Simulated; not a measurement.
Output of an unnamed-code run (abridged):

```
WARN dft: RAYON_NUM_THREADS=1 ignored (pool sized by the plan → 1); use --threads N
basis.fft_grid_basis auto: the FFT boxes are laid along the combinations [[1, 0, -1], [0, 1, -1], [0, 0, 1]] of the cell's own vectors, 3.754, 3.754 and 7.378 …
Pseudopotentials: kind: paw
Pseudopotential: Cr, paw, valence charge 14
Pseudopotential: Ag, paw, valence charge 19
Pseudopotential: Se, paw, valence charge 16
Crystal: 4 atoms, lattice volume = 86.061 Å³
Basis set: ecut = 420 eV, 1691 PW (Γ), FFT grids on a1−a3, a2−a3, a3
Bands: 41, of which v1, the nominal top of the filled ones, is band 33 counted from 1 (32 counted from 0)
Symmetry: 6 space group operations
Space group: R3m (ITA 160), of the structure as read, at distance tolerance 4.4e-5 Å
Magnetic group: BNS 160.65 (UNI 1295), of the structure as read, at distance tolerance 4.4e-5 Å
k-points: 32 of 216 (time reversal used)
PAW frozen core: Cr, regenerated for the run's functional, and the local potential with it
PAW frozen core: Ag, regenerated for the run's functional, and the local potential with it
PAW frozen core: Se, regenerated for the run's functional, and the local potential with it
Initial density: superposition of atomic densities (chi_scale 0.1, normalization cell, long waves kept (reshape's long-wave potential 0.11 eV rms))
Starting moments: Σ|m| = 3 μB on 1 of 4 sites
Initial wavefunctions: pseudopotential atomic-orbital guess
Eigensolver: davidson
Functional: x = slater, c = lda
SCF iter   1: F=—  HF=-21549.492057 eV  |F-HF|=—  |Δ(HF+E_count)|=         —  Δρ=4.27e-2 (↑4.27e-2 ↓2.01e-2)  dr2=6.14e0  dr2_m=3.84e-1  M=3.024 μB ∫|m|=3.345 μB  β_m=0.30  ethr=3.10e-3  ⟨swp⟩=5.6  Hψ=8840  notcnv=0  defer=6
Mixer restart at iter 1: flushing history
all-band conjugate gradients solve this SCF's bands
preconditioner: auto → Kerker (q_TF=auto, 2.604 Å⁻¹)
spin=Collinear: Kerker preconditioning applied to the charge; magnetization (m = ρ↑ − ρ↓) channel mixes plain (no charge-response kernel on spin).
SCF iter   2: F=—  HF=-21548.979598 eV  |F-HF|=—  |Δ(HF+E_count)|=   5.12e-1  Δρ=2.28e-2 (↑2.28e-2 ↓1.57e-2)  dr2=2.78e0  dr2_m=1.42e-1  M=3.007 μB ∫|m|=3.327 μB  β_m=0.47  ethr=3.10e-3  ⟨swp⟩=2.0  Hψ=3546  notcnv=0  defer=129
preconditioner: auto → Resta (q_TF=auto, 2.604 Å⁻¹)
spin=Collinear: Resta preconditioning applied to the charge; magnetization (m = ρ↑ − ρ↓) channel mixes plain (no charge-response kernel on spin).
SCF iter   3: F=—  HF=-21548.429621 eV  |F-HF|=—  |Δ(HF+E_count)|=   5.50e-1  Δρ=7.62e-3 (↑7.61e-3 ↓7.62e-3)  dr2=4.45e-1  dr2_m=1.89e-2  M=3.002 μB ∫|m|=3.377 μB  β_m=0.60  ethr=3.10e-3  ⟨swp⟩=2.0  Hψ=3156  notcnv=0  defer=129
SCF iter   4: F=—  HF=-21548.385244 eV  |F-HF|=—  |Δ(HF+E_count)|=   4.44e-2  Δρ=3.52e-3 (↑3.52e-3 ↓3.02e-3)  dr2=4.82e-2  dr2_m=2.97e-4  M=3.001 μB ∫|m|=3.402 μB  β_m=0.77  ethr=6.85e-4  ⟨swp⟩=2.3  Hψ=3752  notcnv=0  defer=137
SCF iter   5: F=—  HF=-21548.396241 eV  |F-HF|=—  |Δ(HF+E_count)|=         —  Δρ=1.72e-3 (↑1.72e-3 ↓1.36e-3)  dr2=4.89e-3  dr2_m=6.70e-4  M=3.001 μB ∫|m|=3.419 μB  β_m=0.77  ethr=7.42e-5  ⟨swp⟩=2.1  Hψ=4075  notcnv=0  defer=137
Mixer restart at iter 5: flushing history
SCF iter   6: F=—  HF=-21548.395315 eV  |F-HF|=—  |Δ(HF+E_count)|=   9.26e-4  Δρ=6.63e-4 (↑6.63e-4 ↓6.48e-4)  dr2=1.22e-3  dr2_m=2.16e-5  M=3.001 μB ∫|m|=3.419 μB  β_m=0.71  ethr=7.52e-6  ⟨swp⟩=2.0  Hψ=5216  notcnv=0  defer=138
SCF iter   7: F=—  HF=-21548.395103 eV  |F-HF|=—  |Δ(HF+E_count)|=   2.12e-4  Δρ=3.07e-4 (↑3.07e-4 ↓1.87e-4)  dr2=2.38e-4  dr2_m=1.66e-5  M=3.001 μB ∫|m|=3.421 μB  β_m=0.86  ethr=1.87e-6  ⟨swp⟩=2.0  Hψ=4656  notcnv=0  defer=138
SCF iter   8: F=—  HF=-21548.395150 eV  |F-HF|=—  |Δ(HF+E_count)|=   4.70e-5  Δρ=8.00e-5 (↑8.00e-5 ↓6.14e-5)  dr2=2.65e-5  dr2_m=3.87e-7  M=3.001 μB ∫|m|=3.420 μB  β_m=0.92  ethr=3.66e-7  ⟨swp⟩=2.0  Hψ=3333  notcnv=0  defer=138
SCF iter   9: F=—  HF=-21548.395154 eV  |F-HF|=—  |Δ(HF+E_count)|=   3.54e-6  Δρ=6.21e-5 (↑6.21e-5 ↓2.97e-5)  dr2=7.74e-6  dr2_m=4.65e-7  M=3.001 μB ∫|m|=3.421 μB  β_m=0.83  ethr=4.07e-8  ⟨swp⟩=2.0  Hψ=4353  notcnv=0  defer=138
SCF iter  10: F=—  HF=-21548.395152 eV  |F-HF|=—  |Δ(HF+E_count)|=   1.93e-6  Δρ=5.37e-5 (↑5.37e-5 ↓2.13e-5)  dr2=5.49e-6  dr2_m=2.28e-7  M=3.001 μB ∫|m|=3.420 μB  β_m=0.84  ethr=1.19e-8  ⟨swp⟩=2.0  Hψ=4644  notcnv=0  defer=138
SCF iter  11: F=—  HF=-21548.395152 eV  |F-HF|=—  |Δ(HF+E_count)|=   3.82e-7  Δρ=8.62e-6 (↑8.62e-6 ↓7.93e-6)  dr2=3.45e-7  dr2_m=9.39e-10  M=3.001 μB ∫|m|=3.421 μB  β_m=0.66  ethr=8.44e-9  ⟨swp⟩=2.0  Hψ=3286  notcnv=0  defer=138
SCF iter  12: F=—  HF=-21548.395152 eV  |F-HF|=—  |Δ(HF+E_count)|=   2.42e-7  Δρ=2.94e-6 (↑2.94e-6 ↓2.62e-6)  dr2=4.11e-8  dr2_m=3.17e-10  M=3.001 μB ∫|m|=3.421 μB  β_m=0.83  ethr=5.31e-10  ⟨swp⟩=2.0  Hψ=4384  notcnv=0  defer=138
SCF iter  13: F=-21548.395152 eV  HF=-21548.395152 eV  |F-HF|=2.78e-9  |Δ(HF+E_count)|=   3.04e-9  Δρ=8.59e-7 (↑8.59e-7 ↓6.87e-7)  dr2=4.80e-9  dr2_m=1.84e-11  M=3.001 μB ∫|m|=3.421 μB  ethr=6.33e-11  ⟨swp⟩=8.0  Hψ=9706  notcnv=0
SCF 1 converged in 13 iterations: F = -21548.395152 eV  dr2 = 4.80e-9
SCF converged after 13 iterations
Magnetization: 3.0010 μB (34.0005 up, 30.9995 down)
Absolute magnetization: 3.4127 μB (∫|ρ↑−ρ↓|, with the PAW one-centre terms)
Spin contamination: 0.1029 ħ² per cell (⟨S²⟩ above its minimum at these occupations)
Per-site moments (μB) at R_I (Å): [(2.827770813380575, 1.0464391756561442), (-0.003576182317748022, 1.0479131162775006), (-0.08852199344941852, 1.0464391756561442), (-0.051180057413262314, 1.07136915017132)]
Free energy (F): -21548.395152 eV
Harris-Foulkes:  -21548.395152 eV  (|F-HF|=2.78e-9)
Internal energy: -21548.393900 eV  (E = F + TS)
E sigma→0 (E₀):  -21548.394526 eV
Entropy (-TS):   -0.001252 eV (-0.313 meV/atom)
Fermi energy:    10.143863 eV
--- Per-component energies (eV) ---
  E_band       = -1338.606791
  E_kinetic    = 1105.963102
  E_local      = -9409.706890  (includes V_loc(G=0)·N_el)
  E_nonlocal   = -1002.432246
  E_hartree    = 4402.717413
  E_xc         = -526.036193
  E_vxc        = -604.986704  (∫ρ·V_xc dr)
  E_paw        = -8569.881309  (= ΣΔE_a)
  E_vpaw       = -232.875775  (= ΣTr[D̂ρ^β])
  E_aug_tail   = -0.000659  (compensation charges beyond the density's cutoff)
  E_ewald      = -7554.541774
  E_core_change = 5.524657  (= ΣΔE_core)
  E_smearing   = -0.001252  (= −TS)
  E_closure    = 0.000000  (closes the sum)
  Σ components = -21548.395152   (vs F -21548.395152, Δ=0.00e0)
--- Forces (eV/Å), atoms counted from 1 ---
  atom   1  Cr     0.00000000    -0.00000000    -0.04969353
  atom   2  Ag     0.00000000     0.00000000     0.16289267
  atom   3  Se    -0.00000000    -0.00000001    -0.30530325
  atom   4  Se     0.00000000     0.00000000     0.19207957
  max |Σ_I F_I| component: 2.45e-5 eV/Å
--- Stress (GPa, compression-positive) ---
       -6.565706      -0.000000      -0.000000
       -0.000000      -6.565706      -0.000000
       -0.000000      -0.000000      -8.461961
  P = ⅓ Tr σ = -7.1978 GPa (-71.978 kbar)
  The stress holds the Pulay correction. Without it, at fixed plane waves, as pw.x and ABINIT print it: P = -7.2413 GPa
--- Band table (eV; the first three rows and the last of 64) ---
  k-point 0 ↑: bands = ["-81.1168", "-62.0717", "-44.7349", "-44.6597", "-44.6597", "-37.7432", "-37.7432", "-37.7424", "-37.7309", "-37.7309", "-37.6182", "-37.6088", "-37.6088", "-37.5786", "-37.5786", "-33.7703", "-33.7468", "-33.7468", [...]
  k-point 1 ↑: bands = ["-81.1168", "-62.0716", "-44.7348", "-44.6607", "-44.6600", "-37.7432", "-37.7432", "-37.7423", "-37.7309", "-37.7307", "-37.6181", "-37.6089", "-37.6088", "-37.5786", "-37.5784", "-33.7695", "-33.7502", "-33.7475", [...]
  k-point 2 ↑: bands = ["-81.1167", "-62.0712", "-44.7346", "-44.6627", "-44.6605", "-37.7433", "-37.7433", "-37.7421", "-37.7309", "-37.7303", "-37.6178", "-37.6090", "-37.6088", "-37.5785", "-37.5779", "-33.7681", "-33.7570", "-33.7491", [...]
  k-point 31 ↓: bands = ["-81.1224", "-59.1529", "-44.7364", "-44.6670", "-44.6670", "-37.7531", "-37.7531", "-37.7525", "-37.7429", "-37.7429", "-37.6349", "-37.6267", "-37.6267", "-37.6015", "-37.6015", "-30.9455", "-30.8879", "-30.8879", [...]
```

The structure:

```xyz
4
Lattice="1.8769 1.0836 7.0525 -1.8769 1.0836 7.0525 0.0000 -2.1672 7.0525" Properties=species:S:1:pos:R:3 pbc="T T T"
Cr     0.0000     0.0000     0.0025
Ag     0.0000     0.0000    17.9666
Se     0.0000     0.0000    15.4262
Se     0.0000     0.0000     5.6237
```
Moments meant for the start (each program seeds them in its own way; μB, in the order of the atoms Cr Ag Se Se): 3.0 0.0 0.0 0.0.

**Question.** What input produced this log?

**Answer.** Other spellings and defaults could give the same log, and not every line can be read from it. The input that was run (DFT, LDA (PW92), plane waves, default PAW files made with PBE):

Unnamed-code input:
```yaml
# CrAgSe2
crystal:
  lattice:
    - [1.876878, 1.083616, 7.052540]
    - [-1.876878, 1.083616, 7.052540]
    - [0.000000, -2.167231, 7.052540]
  atoms:
    - { symbol: Cr, position: [0.000120, 0.000120, 0.000120], spin: 3.0 }
    - { symbol: Ag, position: [0.849177, 0.849177, 0.849177] }
    - { symbol: Se, position: [0.729107, 0.729107, 0.729107] }
    - { symbol: Se, position: [0.265800, 0.265800, 0.265800] }
basis:
  ecutwfc: 420.0 eV
kpoints:
  mp_grid: { grid: [6, 6, 6] }
hamiltonian:
  xc: lda
  pseudopotentials: { kind: paw }
magnetization:
  spin_polarized: true
scf:
  occupations: { method: fermi_dirac, width: 0.05 eV }
output:
  forces: true
  eigenvalues: true
  stress: true
```

The starting cell comes from a database of computed structures (which also holds hypothetical and non-ambient phases and stackings), without a prior relaxation at this level. Its lattice was rescaled by up to half a per cent. With one magnetic atom in the cell only a parallel order is possible. With a pressure of about -7 GPa the cell is away from its equilibrium volume at this level. The unnamed code's pressure includes its estimate of the finite-basis (Pulay) stress.

The unnamed code is a program for electronic structure.
